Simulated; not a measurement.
Cost and result by functional for the adsorption energy of F on monolayer 1H WS2, one in a 3x3 cell, started at the site 'bridge S-S (span 3.2 Å)', in the program (plane waves, PAW). Single points on the PBE structure, on one kind of machine; costs are rough ratios of the slab run's core time (references not counted) to the cheapest single point. r2SCAN's cost holds its higher cutoff (500 against 420 eV). Differences are taken against r2SCAN for comparison alone: no measured value is at hand, so the table doesn't rank accuracy. The points keep PBE's geometry, so the relaxation of a polaron and the settling of charge on one site are left out.

Host crystal: monolayer 1H WS2, with a band gap (PBE, scalar-relativistic without spin-orbit coupling).

Model: 28-atom slab, 2x2x1 mesh, Fermi-Dirac 0.01 eV, dipole correction, 1 atoms held, the rest relaxed; no symmetry held; spin-polarised, ending with about 1.0 μB a cell; orders that need a larger cell were not tried, no spin-orbit, no U, no dispersion correction. At the end it is bonded to S. In PBE it is, or lies within 0.03 eV of, the lowest of the starts that converged. These notes are the PBE run's. r2SCAN: The program's check for a lower electronic state was not made. Adsorption energies are against ½ F2(g). A negative adsorption energy means that the adsorbate is more stable on the surface than in its reference.

```
functional                     relative cost  adsorption energy (eV)  less r2SCAN (eV)
-----------------------------  -------------  ----------------------  ----------------
RPBE                                       1                   -0.28              0.10
r2SCAN                                     2                   -0.38              0.00
PBE (the relaxed run's value)              –                   -0.40             -0.02
```

The values span 0.12 eV, while the single points' costs differ by a factor of roughly 2. Differences are of unrounded values.

The program is a code for electronic structure.
